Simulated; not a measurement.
The reference is MgO in the rock salt structure (space group Fm-3m, No. 225; a = 4.2537 Å). Axes: x, y, z lie along the cube axes.

(Cell as relaxed with PBE.)

Levels (PAW): PBE (420 eV, spin-orbit coupling left out); PBEsol (420 eV, spin-orbit coupling left out).

Each level relaxes its own structure.

```tsv
base	PBE	PBEsol
volume per atom	9.62 Å³	9.35 Å³
lattice parameter a	4.254 Å	4.214 Å
band gap	4.46 eV	4.62 eV
```

Now apply this change: a free-standing slab of 5 layers (10 atoms, 2 a layer) is cut normal to the z axis, with 15 Å of vacuum and the in-plane cell held at bulk.

```json
[
 {"quantity": "band gap", "PBE": "3.57 eV", "PBEsol": "___"},
 {"quantity": "shortest interatomic distance", "PBE": "2.106 Å", "PBEsol": "___"},
 {"quantity": "gap character", "PBE": "direct at Γ", "PBEsol": "___"},
 {"quantity": "shift of the gap caused by the change", "PBE": "-0.89 eV", "PBEsol": "___"}
]
```

**Question.** Predict the PBEsol column.

**Answer.** 
- band gap, PBEsol: 3.69 eV
- shortest interatomic distance, PBEsol: 2.088 Å
- gap character, PBEsol: direct at Γ
- shift of the gap caused by the change, PBEsol: -0.93 eV

PBE's band gap lies 0.113 eV below PBEsol's; PBE's shortest interatomic distance lies 0.018 Å above PBEsol's (0.9 %); PBE's shift of the gap caused by the change lies 0.046 eV above PBEsol's; the two agree on the gap character. Neither level is exact; PBEsol is the comparison here, not a measurement.

Whether these cells are dynamically stable was not tested. Labels are those of the standard path for the cell's own space group.
